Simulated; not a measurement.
Antifluorite Na2O was calculated with r²SCAN (plane waves, PAW).

Settings: plane-wave cutoff 560 eV, 10×10×10 k mesh, Fermi–Dirac smearing 0.01 eV, scalar-relativistic PAW data made under PBE.

On both sides of the equilibrium volume: at 13.569 Å³/atom the pressure is 1.11 GPa and the direct gap at Γ 2.714 eV; at 14.123 Å³/atom they are -0.99 GPa and 2.550 eV. The fitted bulk modulus is 52.5 GPa.

**Question.** Work out the volume deformation potential of this gap and its pressure coefficient, in two ways.

**Answer.** a_V = dE_g/d ln V = (2.550 − 2.714)/ln(14.123/13.569) = -4.10 eV. Since dP = −B d ln V, dE_g/dP = −a_V/B = 78 meV/GPa. Straight from the pressures: (2.714 − 2.550)/(1.11 − (-0.99)) = 78 meV/GPa. At this level and over this range the gap at Γ widens under pressure.

The program is an electronic-structure code.
